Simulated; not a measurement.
Adsorption energy and surface dipole of Cl on the 1x1 (0001) surface of hexagonal WC (cut with top plane W), one in a 2x2 cell, started at the site 'bridge W-W (span 2.9 Å)', worked from the runs' numbers; total energies count from the potentials' own zero.

Host crystal: hexagonal WC, a metal or without a clear band gap (PBE).

The numbers are results of PBE (plane waves to 420 eV, PAW), not measurements.

Set-up: 29 atoms, 8.4 Å thick at the start under the adsorbate (thin: gaps and levels are the slab's own); mesh 6x6x1; 0.1 eV smearing; dipole correction on; 12 atoms held, the rest relaxed; held to the start's symmetry, so lower structures may exist; no spin, no spin-orbit, no U, no dispersion correction. At the end it is bonded to 3 W. In PBE it is, or lies within 0.03 eV of, the lowest of the starts that converged.

| quantity | value |
|---|---|
| slab with the adsorbate | -170241.910 eV |
| clean slab, same cell and mesh | -169159.634 eV |
| reference, ½ Cl2(g) | -1079.444 eV |
| area of the cell | 29.58 Å² |
| change of the step from the bottom to the top vacuum level | -0.863 eV |

Q: What is the adsorption energy against this reference?

A: E(slab + adsorbate) − E(slab) − E(reference) = -2.83 eV, so in this state the adsorbate is more stable than in the reference, at a coverage of 3.38 a nm².

Q: What dipole does adsorption add to the slab along the outward normal (Helmholtz relation, ε₀ = 0.005526 e/(V·Å))?

A: p = −ε₀·A·ΔV = 0.141 e·Å = 0.68 D; its positive end points to the vacuum, which lowers the vacuum level.
